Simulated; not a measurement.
Starting structure for SiH3 on the 1x1 (0001) surface of corundum (cut with top plane Al), one in a 1x1 cell, started at the site 'top O'.

Host crystal: corundum, with a band gap (PBE, scalar-relativistic without spin-orbit coupling).

```xyz
24
Lattice="4.8088 0.0000 0.0000 -2.4044 4.1645 0.0000 0.0000 0.0000 27.5000" Properties=species:S:1:pos:R:3 pbc="T T T"
Al     2.4044     1.3882    10.3794
O      1.5165     2.8397    10.4714
O     -0.8131     4.0580    10.4714
O     -0.7034     1.4313    10.4714
Al     0.0000     0.0000    11.3378
Al     0.0000     2.7763    11.6260
O      0.7586     1.2920    12.6382
O     -1.6648     2.8615    12.6382
O      3.3105     0.0110    12.6382
Al     2.4044     1.3882    13.5459
Al     0.0000     0.0000    13.9541
O      3.9026     1.3772    14.8618
O      1.6648     2.6911    14.8618
O      1.6458     0.0962    14.8618
Al     0.0000     2.7763    15.8740
Al     2.4044     1.3882    16.1622
O      0.7034     4.1214    17.0286
O      0.8131     1.4946    17.0286
O     -1.5165     2.7130    17.0286
Al     0.0000     0.0000    17.1206
Si     0.7034     4.1214    18.8206
H      2.1034     4.1214    19.3206
H      0.0034     5.3338    19.3206
H      0.0034     2.9089    19.3206
```

Calculation: PBE (plane waves to 420 eV, PAW).

Slab: 24 atoms, 6.7 Å thick at the start under the adsorbate (thin: gaps and levels are the slab's own); k 6x6x1, smearing 0.01 eV, dipole-corrected; 9 atoms held, the rest relaxed; no symmetry held; spin-polarised, no spin-orbit, no U, no dispersion correction. Held atoms (counted from 1): 1, 2, 3, 4, 5, 6, 7, 8, 9.

Problem. Which atoms move most when this structure relaxes, how far, and what energy is gained?

Solution. the energy falls by 1.91 eV. The run ends with a moment of 1.0 μB a cell. At the end it is bonded to Al. In PBE it is, or lies within 0.03 eV of, the lowest of the starts that converged. Moves over a fifth of the largest (Å, atoms counted from 1):

```tsv
atom	Δx	Δy	Δz
H22	0.04	0.02	1.51
Si21	0.43	-0.03	0.90
H24	0.36	-0.09	0.45
H23	0.26	-0.04	0.46
```

Path of the relaxation:

| step | E − E_final (eV) | largest force component (eV/Å) |
|---|---|---|
| 1 | 1.905 | 3.773 |
| 3 | 0.728 | 0.593 |
| 6 | 0.212 | 0.608 |
| 8 | 0.082 | 0.529 |
| 11 | 0.030 | 0.081 |
| 13 | 0.009 | 0.046 |
| 16 | 0.000 | 0.049 |
| 18 | 0.000 | 0.013 |
